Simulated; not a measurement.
Data:

```
TiO2
1.0
    4.55194     0.00000     0.00000
    0.00000     4.55194     0.00000
    0.00000     0.00000     2.92726
Ti O
2 4
Direct
  0.00000   0.00000   0.00000
  0.50000   0.50000   0.50000
  0.30372   0.30372   0.00000
  0.80372   0.19628   0.50000
  0.19628   0.80372   0.50000
  0.69628   0.69628   0.00000
```

No spin polarisation.

A single point on TiO2 with a change (pressure 5 GPa), its geometry relaxed with PBEsol.

Level of theory: r2SCAN, PAW, cutoff 500 eV, no spin-orbit coupling. Γ-centred 7×7×11 mesh, Fermi–Dirac width 0.05 eV.

What gap character does the calculation give?

Direct at Γ.

Estimate the width of the top valence band.

1.71 eV.

Single points use the geometry relaxed with PBEsol. Load acts through the strain it causes; cell and atoms are relaxed under it. Whether these cells are dynamically stable was not tested. No other phases were tried under pressure. All final runs are without spin polarisation. The cell was made from TiO2 in the rutile structure (space group P4_2/mnm, No. 136) by this change: pressure 5 GPa.
